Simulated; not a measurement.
Band offsets of GaP less AlP at a (110) junction, both in the zinc blende type on the lattice of Si, plain interfaces, from a 7/7 superlattice relaxed at PBE. Every level ran on that geometry; hybrids on coarser meshes.

Levels used, each named beside its values: PBE (plane waves to 420 eV, PAW); HSE06 (plane waves to 420 eV, PAW); HSE06 with spin-orbit coupling (plane waves to 420 eV, PAW). Geometries and values that name no level are of the first. Values not marked SOC have no spin–orbit coupling; PBE gaps are too small against experiment. Its k-point mesh 6×5×1, Fermi–Dirac width 0.01 eV. HSE06 ran on meshes of its own (5×4×5, 4×3×1, 4×3×4); its edges and gaps are taken over the mesh and over extra points off it, mostly where PBE has its edges.

```json
[
 {"level": "PBE", "valence offset (eV)": "+0.48", "conduction offset (eV)": "+0.46", "alignment": "type II"},
 {"level": "HSE06 edges, PBE line-up", "valence offset (eV)": "___", "conduction offset (eV)": "___", "alignment": "___"},
 {"level": "HSE06", "valence offset (eV)": "___", "conduction offset (eV)": "___", "alignment": "–"},
 {"level": "HSE06+SOC", "valence offset (eV)": "___", "conduction offset (eV)": "___", "alignment": "___"}
]
```

What belongs in the gaps?


- HSE06 edges, PBE line-up, valence offset (eV): +0.52
- HSE06 edges, PBE line-up, conduction offset (eV): +0.54
- HSE06 edges, PBE line-up, alignment: type II
- HSE06, valence offset (eV): +0.52
- HSE06, conduction offset (eV): +0.54
- HSE06+SOC, valence offset (eV): +0.54
- HSE06+SOC, conduction offset (eV): +0.54
- HSE06+SOC, alignment: type II

Against the last row, PBE's valence offset differs by -0.06 eV and its conduction offset by -0.08 eV (PBE less that row).
